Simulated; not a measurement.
A self-consistent single point of LiAg₃ (Pm-3m, 4 atoms in the cell) with the unnamed code

Level of theory: PBEsol, PAW files made with PBE (plane waves; the unnamed code).

Input:

Unnamed-code input:
```yaml
crystal:
  lattice:
    - [4.033399, 0.000000, 0.000000]
    - [0.000000, 4.033399, 0.000000]
    - [0.000000, 0.000000, 4.033399]
  atoms:
    - { symbol: Li, position: [0.000000, 0.000000, 0.000000] }
    - { symbol: Ag, position: [0.000000, 0.500000, 0.500000] }
    - { symbol: Ag, position: [0.500000, 0.000000, 0.500000] }
    - { symbol: Ag, position: [0.500000, 0.500000, 0.000000] }
basis:
  ecutwfc: 420.0
kpoints:
  mp_grid:
    grid: [8, 8, 8]
hamiltonian:
  xc: pbesol
  pseudopotentials:
    paw: { folder: ./paw }
    kind: paw
scf:
  occupations:
    method: fermi_dirac
    width: 0.05
output:
  forces: true
  eigenvalues: true
  stress: true
```

Log, with long lists cut:

```
WARN dft: RAYON_NUM_THREADS=1 ignored (pool sized by the plan → 1); use --threads N
Pseudopotentials: kind: paw
Pseudopotential: Li, paw, valence charge 3
Pseudopotential: Ag, paw, valence charge 19
Crystal: 4 atoms, lattice volume = 65.617 Å³
Basis set: ecut = 420 eV, 1309 PW (Γ), exchange–correlation on 54×54×54 points (8 copies of the dense FFT grid, shifted against one another)
Bands: 36, of which v1, the nominal top of the filled ones, is band 30 counted from 1 (29 counted from 0)
Symmetry: 48 space group operations
Space group: Pm-3m (ITA 221), of the structure as read, at distance tolerance 4.0e-5 Å
k-points: 35 of 512
PAW frozen core: Ag, regenerated for the run's functional, and the local potential with it
Initial density: superposition of atomic densities (chi_scale 0.1, normalization cell, long waves kept (reshape's long-wave potential 0.00 eV rms))
Initial wavefunctions: pseudopotential atomic-orbital guess
Eigensolver: davidson
Functional: x = pbesol(κ = 0.804, μ = 0.12345679012345678), c = pbesol(β = 0.046)
SCF iter   1: F=—  HF=-22772.160522 eV  |F-HF|=—  |Δ(HF+E_count)|=         —  Δρ=8.96e-2  dr2=6.82e0  ethr=3.10e-3  ⟨swp⟩=5.7  Hψ=4336  notcnv=0  defer=1
all-band conjugate gradients solve this SCF's bands
preconditioner: auto → Kerker (q_TF=auto, 2.688 Å⁻¹)
SCF iter   2: F=—  HF=-22770.686523 eV  |F-HF|=—  |Δ(HF+E_count)|=    1.47e0  Δρ=2.76e-2  dr2=6.96e-1  ethr=3.10e-3  ⟨swp⟩=2.2  Hψ=2338  notcnv=0  defer=31
SCF iter   3: F=—  HF=-22770.499791 eV  |F-HF|=—  |Δ(HF+E_count)|=   1.87e-1  Δρ=1.34e-2  dr2=1.94e-1  ethr=1.16e-3  ⟨swp⟩=2.0  Hψ=1556  notcnv=0  defer=35
SCF iter   4: F=—  HF=-22770.442676 eV  |F-HF|=—  |Δ(HF+E_count)|=   5.71e-2  Δρ=4.36e-3  dr2=1.93e-2  ethr=3.24e-4  ⟨swp⟩=2.3  Hψ=1875  notcnv=0  defer=35
SCF iter   5: F=—  HF=-22770.436651 eV  |F-HF|=—  |Δ(HF+E_count)|=   6.02e-3  Δρ=1.50e-3  dr2=2.17e-3  ethr=3.22e-5  ⟨swp⟩=2.4  Hψ=2121  notcnv=0  defer=35
SCF iter   6: F=—  HF=-22770.436199 eV  |F-HF|=—  |Δ(HF+E_count)|=   4.52e-4  Δρ=2.21e-4  dr2=4.24e-5  ethr=3.61e-6  ⟨swp⟩=2.1  Hψ=1823  notcnv=0  defer=35
SCF iter   7: F=—  HF=-22770.436236 eV  |F-HF|=—  |Δ(HF+E_count)|=   3.71e-5  Δρ=6.82e-5  dr2=4.23e-6  ethr=7.06e-8  ⟨swp⟩=2.0  Hψ=1840  notcnv=0  defer=35
SCF iter   8: F=—  HF=-22770.436236 eV  |F-HF|=—  |Δ(HF+E_count)|=   5.87e-7  Δρ=1.36e-5  dr2=1.22e-7  ethr=7.05e-9  ⟨swp⟩=2.0  Hψ=1731  notcnv=0  defer=35
SCF iter   9: F=-22770.436236 eV  HF=-22770.436236 eV  |F-HF|=6.69e-10  |Δ(HF+E_count)|=   1.01e-8  Δρ=2.28e-6  dr2=3.67e-9  ethr=1.67e-10  ⟨swp⟩=7.2  Hψ=4157  notcnv=0
SCF 1 converged in 9 iterations: F = -22770.436236 eV  dr2 = 3.67e-9
SCF converged after 9 iterations
Free energy (F): -22770.436236 eV
Harris-Foulkes:  -22770.436236 eV  (|F-HF|=6.69e-10)
Internal energy: -22770.427673 eV  (E = F + TS)
E sigma→0 (E₀):  -22770.431954 eV
Entropy (-TS):   -0.008563 eV (-2.141 meV/atom)
Fermi energy:    13.688921 eV
--- Per-component energies (eV) ---
  E_band       = -962.185754
  E_kinetic    = 1418.807922
  E_local      = -7598.250697  (includes V_loc(G=0)·N_el)
  E_nonlocal   = 83.351018
  E_hartree    = 3631.687499
  E_xc         = -482.949583
  E_vxc        = -614.046464  (∫ρ·V_xc dr)
  E_paw        = -11685.473285  (= ΣΔE_a)
  E_vpaw       = -1515.426276  (= ΣTr[D̂ρ^β])
  E_aug_tail   = 0.001290  (compensation charges beyond the density's cutoff)
  E_ewald      = -8138.570056
  E_core_change = 0.968220  (= ΣΔE_core)
  E_smearing   = -0.008563  (= −TS)
  E_closure    = -0.000000  (closes the sum)
  Σ components = -22770.436236   (vs F -22770.436236, Δ=0.00e0)
--- Forces (eV/Å), atoms counted from 1 ---
  atom   1  Li    -0.00000000     0.00000000     0.00000000
   [... zero for the other atoms too ...]
  max |Σ_I F_I| component: 1.10e-28 eV/Å
--- Stress (GPa, compression-positive) ---
       -2.122098       0.000000       0.000000
        0.000000      -2.122098      -0.000000
        0.000000       0.000000      -2.122098
  P = ⅓ Tr σ = -2.1221 GPa (-21.221 kbar)
  The stress holds the Pulay correction. Without it, at fixed plane waves, as pw.x and ABINIT print it: P = -2.1762 GPa
--- Band table (eV; the first three rows and the last of 35) ---
  k-point 0: bands = ["-78.2359", "-78.2151", "-78.2151", "-41.7761", "-41.7761", "-41.7761", "-41.7041", "-41.7041", "-41.7041", "-41.6459", "-41.6459", "-41.6459", "-31.4186", "6.4386", "7.4702", "7.8158", "7.8158", "7.8158", "8.1220", "8.1220", [...]
  k-point 1: bands = ["-78.2352", "-78.2158", "-78.2151", "-41.7733", "-41.7733", "-41.7714", "-41.7048", "-41.7048", "-41.7043", "-41.6509", "-41.6480", "-41.6480", "-31.4185", "6.5824", "7.5548", "7.8432", "7.8837", "7.8837", "8.1377", "8.2134", [...]
  k-point 2: bands = ["-78.2333", "-78.2178", "-78.2151", "-41.7660", "-41.7660", "-41.7582", "-41.7070", "-41.7070", "-41.7046", "-41.6650", "-41.6531", "-41.6531", "-31.4184", "6.9714", "7.7616", "7.9138", "8.0820", "8.0820", "8.2392", "8.4657", [...]
  k-point 34: bands = ["-78.2220", "-78.2220", "-78.2220", "-41.8095", "-41.7676", "-41.7676", "-41.7676", "-41.6597", "-41.6597", "-41.6597", "-41.6470", "-41.6470", "-31.4179", "7.7610", "7.7610", "7.7610", "7.7938", "8.8478", "8.8478", "8.8478", [...]
```

The run converged in 9 iterations.

The starting cell comes from a database of computed structures (which also holds hypothetical and non-ambient phases and stackings), without a prior relaxation at this level. Its lattice was rescaled by a random factor within 2.5 % of one. The unnamed code's pressure includes its estimate of the finite-basis (Pulay) stress.
